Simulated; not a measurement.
**A computed series for AlP: thickness series**

Take AlP in the zinc blende structure (space group F-43m, No. 216) as the base.

```
CELL_PARAMETERS angstrom
      0.00000     2.75388     2.75388
      2.75388     0.00000     2.75388
      2.75388     2.75388     0.00000
ATOMIC_POSITIONS crystal
  P  0.25000 0.25000 0.25000
  Al 0.00000 0.00000 0.00000
```

Cartesian axes are those of the cell as printed.

Free-standing slabs (2 atom(s) a layer) normal to [110] with 15 Å of vacuum; in-plane cell held at bulk, atoms relaxed within the starting symmetry. The single layer stays flat, held so by its mirror plane.

All numbers come from PBE/PAW, no spin-orbit coupling.

Notes on the quantities. excess energy per area of both faces: slab less bulk energy over the cell's area: twice a surface energy.

| change | band gap | excess energy per area of both faces | gap character |
|---|---|---|---|
| base | 1.63 eV | – | – |
| 1 layer | 0.38 eV | – | direct at U |
| 2 layers | 2.30 eV | 1.41 J/m² | indirect, Z–U (30 % along) → Γ–X (90 % along) |
| 3 layers | 0.44 eV | 1.91 J/m² | indirect, Z → X |
| 4 layers | 1.44 eV | 1.77 J/m² | indirect, Γ → k = (0.444, 0, 0) in the run's primitive reciprocal basis |
| 5 layers | 1.06 eV | 1.80 J/m² | indirect, Γ → X |
| 6 layers | 1.29 eV | 1.79 J/m² | indirect, Γ → X |
| 7 layers | 1.10 eV | 1.80 J/m² | indirect, Γ → X |

The excess energy carries the mismatch between the slab's and the bulk's meshes. Stability against distortions was not tested. k-point labels follow each cell's own Brillouin zone.
